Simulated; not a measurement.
A structure of (Si)2/(Ge)4 zinc blende (111) superlattice on Si off equilibrium:

```xyz
12
Lattice="3.8679 0.0000 0.0000 -1.9339 3.3497 0.0000 0.0000 0.0000 20.0872" Properties=species:S:1:pos:R:3 pbc="T T T"
Si     0.0000     0.0000     0.0000
Si     0.0000     0.0000     2.3686
Si     0.0000     2.2331     3.1581
Si     0.0000     2.2331     5.5267
Ge     1.9339     1.1166     6.3518
Ge     1.9339     1.1166     8.9338
Ge     0.0000     0.0000     9.7945
Ge     0.0000     0.0000    12.3766
Ge     0.0000     2.2331    13.2373
Ge     0.0000     2.2331    15.8193
Ge     1.9339     1.1166    16.6800
Ge     1.9339     1.1166    19.2621
```

All values below come from PBE (plane waves to 420 eV, PAW). Spin–orbit coupling is left out. Its k-point mesh 9×9×2, Fermi–Dirac width 0.01 eV.

Task: What forces act on the atoms (eV/Å, in the order given), and what is the pressure?

Result: 
```
atom     Fx     Fy      Fz
----  -----  -----  ------
Si1   0.000  0.000   0.058
Si2   0.000  0.000   0.000
Si3   0.000  0.000   0.000
Si4   0.000  0.000  -0.058
Ge5   0.000  0.000   0.560
Ge6   0.000  0.000  -0.743
Ge7   0.000  0.000   0.732
Ge8   0.000  0.000  -0.742
Ge9   0.000  0.000   0.742
Ge10  0.000  0.000  -0.732
Ge11  0.000  0.000   0.743
Ge12  0.000  0.000  -0.560
```

Pressure: 3.73 GPa.
